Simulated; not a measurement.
Consider a periodic stack without vacuum, tetragonal BaTiO3 (1 0 0) on cubic ScF3 (0 0 1) (film strained to the substrate, faces as cut): substrate slab Sc4F11, film Ba2Ti3O8, surface cells [[0, 1], [-1, 0]] and [[0, 1], [-1, 0]], film strained by -3.3 and +1.9 %, faces FSc/FSc and OTi/OTi as cut (like faces can put a slab off its formula). Its start:

```xyz
28
Lattice="4.0625 0.0000 0.0336 0.0000 4.0625 -0.0320 1.5659 -1.5568 25.0268" Properties=species:S:1:pos:R:3 pbc="T T T"
Sc     4.1502     0.0042     1.2041
F      4.1662     2.0323     0.8764
F      2.1254     0.0139     1.2577
Sc     4.1210    -0.0362     5.2874
F      4.1207     1.9951     5.2381
F      2.0904    -0.0395     5.2367
F      4.1391    -0.0395     3.2040
Sc     4.0977    -0.0060     9.3369
F      4.1005     2.0277     9.3614
F      2.0661    -0.0254     9.3661
F      4.1090    -0.0186     7.3133
Sc     3.9543     0.1556    13.4133
F      3.9288     2.1932    13.3252
F      1.9197     0.1959    13.7106
F      4.0761     0.0963    11.4174
Ba     3.9203     2.4880    17.7255
Ti     1.8868     0.5147    15.8489
O      3.9443     0.2975    15.5238
O      1.8743     0.3644    17.7451
O      1.9101     2.2929    15.8425
Ba     3.9203     2.4940    21.8406
Ti     1.9243     0.5022    19.7822
O      3.8328     0.3891    19.7955
O      1.8097     0.4275    21.8294
O      1.8418     2.3728    19.7734
Ti     1.9600     0.4723    23.7234
O      3.7378     0.4616    23.7410
O      1.7564     2.4891    24.0528
```

The start was prepared with a machine-learned potential, and the result is one local minimum, with the in-plane cell held and forces under 0.04 eV/Å; the film can end far from its bulk form.

The numbers are results of PBE (plane waves to 420 eV, PAW), not measurements. Spin–orbit coupling is left out; the runs are not spin-polarised; PBE gaps are too small against experiment. Its k-point mesh 6×6×1, Fermi–Dirac width 0.05 eV.

### Question
Predict the relaxed interface.

### Answer
- interface area = 16.5 Å²
- period = 24.92 Å
- gaps between the outermost planes at the two interfaces = 1.86 and 1.86 Å
- Sc–Ti contacts across the interfaces within 1.22 times the sum of covalent radii = 4, mean 3.19 Å
- Ba–Sc contacts across the interfaces within 1.22 times the sum of covalent radii = 2, mean 4.69 Å
- O–Sc contacts across the interfaces within 1.22 times the sum of covalent radii = 2, mean 2.06 Å
- F–Ti contacts across the interfaces within 1.22 times the sum of covalent radii = 2, mean 2.25 Å
